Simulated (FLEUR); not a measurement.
**Converging the basis cutoff: KCl (I4mm, 2 atoms in the cell)**

```
KCl
1.0
    0.00000     3.13557     3.13557
    3.13557     0.00000     3.13557
    3.13557     3.13557     0.00000
K Cl
1 1
Direct
  0.00797   0.00797   0.99203
  0.50000   0.50000   0.50000
```

Method of the run: PBE, all-electron FLAPW (FLEUR), scalar-relativistic valence in FLEUR.

Base settings: Kmax = 3.8 1/bohr; GmaxXC = 11.4 1/bohr; xcFunctional = pbe; jspins = 1; l_soc = F; mode = hist; fermiSmearingEnergy = 0.00073499 Htr; mesh (inpgen div1-3) = 3 3 3; inpgen gamma flag = false; Gmax = 11.4 1/bohr.

Moved along: Gmax, GmaxXC.

The second cell is the first with its lattice scaled by 0.98.

The mesh stays at the base's, so the ladder's end is converged at best in this setting alone.

Only quantities that move along the ladder and can be compared are tabulated.

Core times come from one kind of shared machine, to one figure; runs under 30 s give none.

The starting cell has typed, rounded lattice constants, without a prior relaxation at this level. Its lattice was rescaled by up to half a per cent. One atom was moved a little off its site on purpose. Values depend on the basis (sphere radii, cutoffs, local orbitals), which need not be converged.

Steps (Kmax): 2.25 1/bohr; 2.4 1/bohr; 2.55 1/bohr; 2.69 1/bohr; 2.82 1/bohr; 2.94 1/bohr; 3.18 1/bohr; 3.4 1/bohr; 3.6 1/bohr; 3.8 1/bohr; 3.99 1/bohr; 4.16 1/bohr; 4.42 1/bohr; 4.65 1/bohr; 5.03 1/bohr.

Question: What is the coarsest Kmax that holds the free energy within 2 meV/atom of the last step, with all finer ones?

Answer: 3.99 1/bohr, at about 0.4 of the last step's time; the step before is off by 3.1 meV/atom.

Question: What is the coarsest Kmax that holds the energy of the compressed cell less the first within 1 meV/atom of the last step, with all finer ones?

Answer: 3.4 1/bohr; the step before is off by 1.1 meV/atom.

Question: What is the coarsest Kmax that holds the gap on the mesh within 0.01 eV of the last step, with all finer ones?

Answer: 3.8 1/bohr, at about 0.3 of the last step's time; the step before is off by 0.011 eV.

```csv
Kmax,free energy less the last step's (meV/atom),energy of the compressed cell less the first (meV/atom),gap on the mesh (eV),core time / last (rough)
2.25 1/bohr,1643.54,-194.50,5.370,–
2.4 1/bohr,761.55,103.41,5.487,–
2.55 1/bohr,449.79,65.00,5.340,–
2.69 1/bohr,254.75,19.38,5.348,–
2.82 1/bohr,151.88,22.60,5.321,–
2.94 1/bohr,93.35,22.53,5.292,–
3.18 1/bohr,37.89,18.98,5.282,–
3.4 1/bohr,15.00,20.97,5.269,–
3.6 1/bohr,7.02,19.76,5.261,0.4
3.8 1/bohr,3.08,20.25,5.255,0.3
3.99 1/bohr,1.59,20.19,5.252,0.4
4.16 1/bohr,0.91,20.17,5.252,0.4
4.42 1/bohr,0.38,20.17,5.251,0.5
4.65 1/bohr,0.17,20.13,5.251,0.8
5.03 1/bohr,0.00,20.09,5.249,1
```

The energy difference between the two cells stays within 1 meV/atom of the last step's from 3.4 1/bohr on, the total only from 4.16 1/bohr on: much of the error is common to both cells and cancels.

Two neighbours can agree and both be off: 2.82 1/bohr and 2.94 1/bohr differ by 0.06 meV/atom in the energy of the compressed cell less the first, yet lie about 2.4 meV/atom from the last step.
